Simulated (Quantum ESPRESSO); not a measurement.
**A self-consistent single point of a (001) slab of Sc2In (cut from a parent of space group no. 194; 12 atoms in the cell) with Quantum ESPRESSO**

Computed with LDA (PZ), GBRV 1.5 ultrasoft (LDA) pseudopotentials (plane waves; Quantum ESPRESSO 7.5).

Input as run:

```fortran
&control
   calculation = 'scf'
   prefix = 'run'
   outdir = './work'
   pseudo_dir = './'
   tprnfor = .true.
   tefield = .true.
   dipfield = .true.
/
&system
   ibrav = 4
   A = 5.0430401430
   C = 23.0290000000
   nat = 12
   ntyp = 2
   ecutwfc = 50
   ecutrho = 400
   occupations = 'smearing'
   smearing = 'gaussian'
   degauss = 0.0147
   edir = 3
   emaxpos = 0.970
   eopreg = 0.05
   eamp = 0.0
/
&electrons
   conv_thr = 1.0d-9
   mixing_beta = 0.2
   mixing_mode = 'local-TF'
/
ATOMIC_SPECIES
Sc    44.9559  sc_lda_v1.uspp.F.UPF
In   114.8180  in_lda_v1.4.uspp.F.UPF
ATOMIC_POSITIONS alat
Sc    0.0000000000    0.0000000000    2.1270306471
Sc    0.0000000000    0.0000000000    1.5021884808
Sc    0.0000000000    0.5773502692    1.8146004310
Sc    0.5000000000    0.2886751346    1.1897582646
Sc    0.0000000000    0.0000000000    3.3767332458
Sc    0.0000000000    0.0000000000    2.7518728135
Sc    0.0000000000    0.5773502692    3.0643030297
Sc    0.5000000000    0.2886751346    2.4394608633
In    0.0000000000    0.5773502692    1.1897582646
In    0.5000000000    0.2886751346    1.8146004310
In    0.0000000000    0.5773502692    2.4394608633
In    0.5000000000    0.2886751346    3.0643030297
K_POINTS automatic
4 4 1  0 0 0
```

Log, with long lists cut:

```
     Presently no symmetry can be used with electric field
     G-vector sticks info
     --------------------
     sticks:   dense  smooth     PW     G-vecs:    dense   smooth      PW
     Sum        2515    1261    379               462655   163611   26681

     bravais-lattice index     =            4
     lattice parameter (alat)  =       9.5300  a.u.
     unit-cell volume          =    3422.8444 (a.u.)^3
     number of atoms/cell      =           12
     number of atomic types    =            2
     number of electrons       =       140.00
     number of Kohn-Sham states=           84
     kinetic-energy cutoff     =      50.0000  Ry
     charge density cutoff     =     400.0000  Ry
     scf convergence threshold =      1.0E-09
     mixing beta               =       0.2000
     number of iterations used =            8  local-TF  mixing
     Exchange-correlation=  SLA  PZ   NOGX NOGC
                           (   1   1   0   0   0   0   0)

     crystal axes: (cart. coord. in units of alat)
               a(1) = (   1.000000   0.000000   0.000000 )
               a(2) = (  -0.500000   0.866025   0.000000 )
               a(3) = (   0.000000   0.000000   4.566492 )

     reciprocal axes: (cart. coord. in units 2 pi/alat)
               b(1) = (  1.000000  0.577350 -0.000000 )
               b(2) = (  0.000000  1.154701  0.000000 )
               b(3) = (  0.000000 -0.000000  0.218987 )

     ./sc_lda_v1.uspp.F.UPF
     Pseudo is Ultrasoft + core correction, Zval = 11.0
     Using radial grid of  849 points,  6 beta functions with:
     Q(r) pseudized with  6 coefficients,  rinner =    1.200   1.200   1.200
                                                       1.200   1.200

     ./in_lda_v1.4.uspp.F.UPF
     Pseudo is Ultrasoft + core correction, Zval = 13.0
     Using radial grid of  889 points,  6 beta functions with:
     Q(r) pseudized with  6 coefficients,  rinner =    1.400   1.400   1.400
   [... lines left out ...]
        k(    2) = (   0.0000000   0.2886751   0.0000000), wk =   0.2500000
        k(    3) = (   0.0000000  -0.5773503   0.0000000), wk =   0.1250000
        k(    4) = (   0.2500000   0.1443376   0.0000000), wk =   0.2500000
        k(    5) = (   0.2500000   0.4330127   0.0000000), wk =   0.2500000
        k(    6) = (   0.2500000  -0.4330127   0.0000000), wk =   0.2500000
        k(    7) = (   0.2500000  -0.1443376   0.0000000), wk =   0.2500000
        k(    8) = (  -0.5000000  -0.2886751   0.0000000), wk =   0.1250000
        k(    9) = (  -0.5000000   0.0000000   0.0000000), wk =   0.2500000
        k(   10) = (  -0.5000000  -0.8660254   0.0000000), wk =   0.1250000

     Dense  grid:   462655 G-vectors     FFT dimensions: (  64,  64, 288)

     Smooth grid:   163611 G-vectors     FFT dimensions: (  45,  45, 200)

     Initial potential from superposition of free atoms

     starting charge     133.9836, renormalised to     140.0000

     negative rho (up, down):  1.461E-04 0.000E+00

     Adding external electric field

     Computed dipole along edir(3) :
        Dipole               -5.8572 Ry au,        -14.8875 Debye
        Dipole field         -0.0215 Ry au,

        Potential amp.        1.7780 Ry
        Total length         41.3426 bohr
     Self-consistent Calculation

     iteration #  1     ecut=    50.00 Ry     beta= 0.20
     Davidson diagonalization with overlap
     ethr =  1.00E-02,  avg # of iterations =  8.0

     negative rho (up, down):  8.092E-02 0.000E+00

     Adding external electric field

     Computed dipole along edir(3) :
        Dipole               -0.8655 Ry au,         -2.1999 Debye
        Dipole field         -0.0032 Ry au,

        Potential amp.        0.2627 Ry
        Total length         41.3426 bohr

     total energy              =   -1276.13854528 Ry
     estimated scf accuracy    <    1599.32585851 Ry

     iteration #  2     ecut=    50.00 Ry     beta= 0.20
     Davidson diagonalization with overlap
     ethr =  1.00E-02,  avg # of iterations =  6.5

     negative rho (up, down):  7.784E-02 0.000E+00

     Adding external electric field

     Computed dipole along edir(3) :
        Dipole                0.0501 Ry au,          0.1273 Debye
        Dipole field          0.0002 Ry au,

        Potential amp.       -0.0152 Ry
   [... lines left out ...]

     iteration # 66     ecut=    50.00 Ry     beta= 0.20
     Davidson diagonalization with overlap
     ethr =  3.28E-12,  avg # of iterations =  1.5

     negative rho (up, down):  8.929E-05 0.000E+00

     Adding external electric field

     Computed dipole along edir(3) :
        Dipole                0.2539 Ry au,          0.6453 Debye
        Dipole field          0.0009 Ry au,

        Potential amp.       -0.0771 Ry
        Total length         41.3426 bohr

     total energy              =   -1286.99466996 Ry
     estimated scf accuracy    <          1.6E-09 Ry

     iteration # 67     ecut=    50.00 Ry     beta= 0.20
     Davidson diagonalization with overlap
     ethr =  1.13E-12,  avg # of iterations =  5.3

     negative rho (up, down):  8.911E-05 0.000E+00

     Adding external electric field

     Computed dipole along edir(3) :
        Dipole                0.2539 Ry au,          0.6454 Debye
        Dipole field          0.0009 Ry au,

        Potential amp.       -0.0771 Ry
        Total length         41.3426 bohr
     End of self-consistent calculation

          k = 0.0000 0.0000 0.0000 ( 20533 PWs)   bands (ev):

   -45.8413 -45.3725 -45.2093 -45.1224 -45.0926 -45.0676 -45.0402 -45.0146
   -24.7981 -24.7064 -24.7064 -24.3647 -24.2514 -24.2514 -24.1230 -24.1230
   -24.1093 -24.0733 -24.0733 -24.0558 -24.0429 -24.0429 -24.0049 -24.0049
   -23.9909 -23.9698 -23.9330 -23.9330 -23.9289 -23.9100 -23.9100 -23.8050
    -9.7923  -9.7923  -9.7885  -9.7654  -9.7654  -9.7275  -9.7234  -9.7202
    -9.7202  -9.7151  -9.7151  -9.6903  -9.6903  -9.6657  -9.6657  -9.4824
    -9.4715  -9.4715  -9.4371  -9.4371  -3.2084  -2.6123  -1.7734  -1.0139
     1.6337   2.4076   2.4399   2.4399   2.6726   2.6726   3.0502   3.0502
     3.3107   3.5253   3.5253   3.6798   4.0872   4.0872   4.1309   4.1309
     4.2233   4.2233   4.3219   4.3219   4.4170   4.5718   5.5812   5.6964
     5.7330   5.7330   5.7555   5.7555

          k = 0.0000 0.2887 0.0000 ( 20405 PWs)   bands (ev):

   -45.8411 -45.3720 -45.2091 -45.1216 -45.0892 -45.0666 -45.0444 -45.0160
   -24.7992 -24.7075 -24.7074 -24.3678 -24.2553 -24.2529 -24.1351 -24.1250
   -24.1082 -24.0821 -24.0776 -24.0589 -24.0466 -24.0440 -24.0181 -24.0015
   -23.9906 -23.9613 -23.9379 -23.9277 -23.9079 -23.9027 -23.9013 -23.8046
    -9.8035  -9.7938  -9.7821  -9.7656  -9.7655  -9.7345  -9.7263  -9.7217
    -9.7190  -9.7163  -9.7142  -9.6913  -9.6889  -9.6704  -9.6653  -9.4836
    -9.4736  -9.4731  -9.4392  -9.4375  -2.7170  -2.1649  -1.4450  -0.9099
     1.5402   1.5956   2.0033   2.1251   2.7201   2.7215   2.9123   3.1125
     3.2299   3.3477   3.7103   3.7286   3.9025   4.0452   4.1733   4.1928
     4.2558   4.3754   4.4699   4.5426   4.8045   5.0576   5.4442   5.4914
     5.5133   5.5484   5.6571   5.7372

   [... 8 blocks of this kind left out ...]

     the Fermi energy is     4.1291 ev

!    total energy              =   -1286.99466996 Ry
     estimated scf accuracy    <          1.5E-10 Ry
     smearing contrib. (-TS)   =      -0.03015229 Ry
     internal energy E=F+TS    =   -1286.96451768 Ry

     The total energy is F=E-TS. E is the sum of the following terms:
     one-electron contribution =   -5173.85820322 Ry
     hartree contribution      =    2617.27455583 Ry
     xc contribution           =    -253.71373270 Ry
     ewald contribution        =    1523.33262569 Ry
     electric field correction =       0.00023672 Ry

     convergence has been achieved in  67 iterations

     negative rho (up, down):  8.911E-05 0.000E+00

     Forces acting on atoms (cartesian axes, Ry/au):

     atom    1 type  1   force =     0.00000006   -0.00000010    0.00438385
     atom    2 type  1   force =    -0.00000000   -0.00000011   -0.01332013
     atom    3 type  1   force =    -0.00000007    0.00000010   -0.00605695
     atom    4 type  1   force =    -0.00000002   -0.00000006    0.01166429
     atom    5 type  1   force =     0.00000006   -0.00000006   -0.03103830
     atom    6 type  1   force =     0.00000009   -0.00000013    0.01250344
     atom    7 type  1   force =    -0.00000004   -0.00000001   -0.01908562
     atom    8 type  1   force =     0.00000004    0.00000014   -0.00663889
     atom    9 type  2   force =     0.00000004    0.00000030    0.03003715
     atom   10 type  2   force =    -0.00000003   -0.00000003    0.00010395
     atom   11 type  2   force =    -0.00000007   -0.00000006    0.00341886
     atom   12 type  2   force =    -0.00000006    0.00000002    0.01402836

     Total force =     0.054847     Total SCF correction =     0.000050

   JOB DONE.
```

The run converged in 67 iterations.

The starting cell comes from a database of computed structures (which also holds hypothetical and non-ambient phases and stackings), without a prior relaxation at this level. The slab is cut from that crystal, and its faces are unrelaxed.

Cost on one core of a shared machine: roughly 40 min.
